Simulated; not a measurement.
# A computed series for KMgF3: response to strain

The parent structure is KMgF3 in the cubic perovskite structure (space group Pm-3m, No. 221).

```
KMgF3
1.0
    4.05427     0.00000     0.00000
    0.00000     4.05427     0.00000
    0.00000     0.00000     4.05427
K Mg F
1 1 3
Direct
  0.50000   0.50000   0.50000
  0.00000   0.00000   0.00000
  0.00000   0.50000   0.00000
  0.50000   0.00000   0.00000
  0.00000   0.00000   0.50000
```

Cartesian axes are those of the cell as printed.

Strains are applied to the cell and any free atomic positions relax; under biaxial strain the out-of-plane vector relaxes too.

The values are results of PBE, no spin-orbit coupling, not measurements.

Notes on the quantities. energy relative to the base: free energy F.

```json
[
 {"variant": "base", "energy relative to the base": "0 meV/atom", "volume per atom": "13.33 Å³", "smallest direct gap": "7.28 eV"},
 {"variant": "biaxial strain −2.53 %, plane normal [110], relaxed out of plane", "energy relative to the base": "___", "volume per atom": "___", "smallest direct gap": "7.43 eV"},
 {"variant": "biaxial strain −0.95 %, plane normal [111], relaxed out of plane", "energy relative to the base": "+1.1 meV/atom", "volume per atom": "13.15 Å³", "smallest direct gap": "7.35 eV"},
 {"variant": "isotropic strain −1.62 %", "energy relative to the base": "+6.9 meV/atom", "volume per atom": "12.69 Å³", "smallest direct gap": "___"},
 {"variant": "isotropic strain −1.34 %", "energy relative to the base": "+4.7 meV/atom", "volume per atom": "12.80 Å³", "smallest direct gap": "7.58 eV"}
]
```

Q: Some entries are withheld; estimate them.

A: 
- biaxial strain −2.53 %, plane normal [110], relaxed out of plane, energy relative to the base: +7.9 meV/atom
- biaxial strain −2.53 %, plane normal [110], relaxed out of plane, volume per atom: 12.87 Å³
- isotropic strain −1.62 %, smallest direct gap: 7.64 eV

Gaps are read on the SCF mesh and a high-symmetry path. No phonon test of stability was made.
